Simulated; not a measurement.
The parent structure is BeS in the zinc blende structure (space group F-43m, No. 216; a = 4.8760 Å). Axes: x, y, z lie along the cube axes.

Calculations: unnamed code, PBE, PAW, cutoff 420 eV, no SOC.

Strains are applied to the cell and any free atomic positions relax; under biaxial strain the out-of-plane vector relaxes too; under stress the whole cell relaxes.

One change was made to it. Results:

```json
[
 {"quantity": "band gap", "base": "3.15 eV", "after": "2.85 eV"},
 {"quantity": "smallest direct gap", "base": "5.61 eV", "after": "5.52 eV"}
]
```

Q: Which change produced these results?
A. uniaxial strain ε_yy = −5.32 %
B. biaxial strain +0.65 %, plane normal [111], relaxed out of plane
C. isotropic strain +1.41 %
D. strain tensor (xx, yy, zz, yz, xz, xy) = (−1.33, +1.92, −0.66, +0.94, +0.18, −0.88) %
E. uniaxial stress, 3 GPa compression along z

A: E, uniaxial stress, 3 GPa compression along z. For comparison, the band gap in the other runs: uniaxial strain ε_yy = −5.32 % gives 2.56 eV; isotropic strain +1.41 % gives 3.23 eV; strain tensor (xx, yy, zz, yz, xz, xy) = (−1.33, +1.92, −0.66, +0.94, +0.18, −0.88) % gives 2.93 eV; biaxial strain +0.65 %, plane normal [111], relaxed out of plane gives 3.13 eV.

Stability under load was not tested beyond the relaxation.
